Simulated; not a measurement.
Subject: the formation energy of AlSi3P (Cc) from the elements. Reaction: P (black phosphorus) + Al (fcc) + 3 Si (diamond) → AlSi3P (Cc). A negative value means that the right-hand side lies lower. The value is per atom of the solid.

AlSi3P (Cc), 10 atoms in the cell; this is a structure built by hand that this text hasn't matched to a measured one, k-point mesh 8×8×8 on the run's own vectors.
```xyz
10
Lattice="0.0000 5.4826 0.0000 -6.0946 2.7413 -0.0095 0.0095 2.7413 6.0622" Properties=species:S:1:pos:R:3 pbc="T T T"
P     -4.5868     7.4474     0.0233
Al    -5.1873     6.1153     4.2465
Si    -3.3210     7.5594     3.6674
Si    -3.9747     3.3023     1.7791
Al    -2.1447     4.8499     1.2202
Si    -2.7138     9.0319     5.4083
Si    -0.9227     4.9216     4.8149
P     -1.5348     6.2590     3.0591
Si    -5.7658     4.6746     2.3725
Si    -0.2785     3.4058     0.6410
```

P (black phosphorus, Cmce), 4 atoms in the cell, k-point mesh 10×8×10 on the run's own vectors. Conventional cell: a = 3.3227 Å, b = 10.1944 Å, c = 4.1607 Å, α = β = γ = 90.00°.

Al (fcc, Fm-3m), 1 atom in the cell, k-point mesh 26×26×26 on the run's own vectors. Conventional cell: a = 3.9834 Å, b = 3.9834 Å, c = 3.9834 Å, α = 90.00°, β = 90.00°, γ = 90.00°.

Si (diamond, Fd-3m), 2 atoms in the cell, k-point mesh 10×10×10 on the run's own vectors. Conventional cell: a = b = c = 5.421 Å, α = β = γ = 90.00°.

Computed with an electronic-structure code (plane waves, PAW), the program's default PAW set, cutoff 420 eV, 500 eV for r2SCAN. The structures are at rest with PBE+D3(BJ); other levels are single points on them. HSE06 runs on coarser k-point meshes, mended by the PBE difference between the two meshes. Some cells are metallic or hold partly filled levels, where a hybrid on a coarse mesh is less sure. Neutral cells; Fermi-Dirac smearing of at most 0.10 eV in the solids, energies taken to zero width. The lattices are those relaxed with PBE+D3(BJ), so at other levels the solids can be strained, which adds to the spread. A dispersion term (D3(BJ), or D4 for r2SCAN) was computed beside these levels and is taken off wherever the name lacks it. Nuclei at rest; no vibrational terms. The structures are the rest points that the relaxations reached, not proven lowest.

Estimate the value that r2SCAN+D4 returns for this input.

-0.08 eV/atom, for P (black phosphorus) + Al (fcc) + 3 Si (diamond) → AlSi3P (Cc).

List the value at the remaining levels and say how far they part.


```json
[
 {"Functional": "PBE", "value (eV/atom)": "-0.07", "less r2SCAN+D4": "0.01"},
 {"Functional": "r2SCAN", "value (eV/atom)": "-0.09", "less r2SCAN+D4": "-0.01"},
 {"Functional": "HSE06", "value (eV/atom)": "-0.09", "less r2SCAN+D4": "-0.01"}
]
```

The levels shown span only 0.02 eV/atom, too little to tell them apart.

The program is a first-principles code.
